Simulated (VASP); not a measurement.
## CaF2: band gap against strain

CaF2 (fluorite, Fm-3m, 13.516 Å³/atom and stress up to 0.27 GPa in the relaxed cell, cube axes along x, y and z) under an equal strain ε along x and y, with z held. r2SCAN in VASP (plane waves, PAW), 600 eV, 10×10×10 Γ-centred mesh, Gaussian smearing 0.05 eV; ions are relaxed, or left where forces stay under 0.02 eV/Å, within the symmetry of each cell. Gaps are the smallest on the run's k-mesh, which can miss an edge that lies off it, without spin-orbit coupling; in all rows the valence edge lies at about 1.2 Å⁻¹ from Γ and the conduction edge at Γ.

Here s stands for strain and Eg for gap.

| strain (%) | gap (eV) |
|---|---|
| -3.00 | ? |
| -1.50 | 8.12 |
| -1.00 | 8.07 |
| -0.50 | 8.03 |
| 0.00 | 7.98 |

The 4 complete rows are fitted with a straight line, Eg against s. Means: s -0.75000, Eg 8.050. About the means, the sum of products is -0.11500 and the sum of squares of s is 1.2500; the slope is their ratio. Least squares gives Eg = 7.981 - 0.0920·s. Residuals (row less fit): 0.001, -0.003, 0.003, -0.001; standard error 0.003 (degrees of freedom: 2). Over these rows the gap moves by -9.2 ± 0.3 eV per unit strain.

### Question
Estimate the missing Eg (s = -3.00); what did the run itself give?

### Answer
Eg = 7.981 - 0.0920 × (-3.0) = 8.257 eV. The calculation gives 8.25 eV, 0.007 eV below the prediction (2.6 % of the range of Eg in the table). The row lies outside the fitted rows, so this is an extrapolation. The scatter of the fitted rows lies at the last printed digit.

Rows are the converged runs of the series near zero and its far end, less any whose ions stayed unrelaxed beside relaxed ones; series whose fitted rows scatter by over a few per cent of the range, as at a crossing or softening among them, aren't shown in this form. Most that stay on the fit to the last digits aren't either.
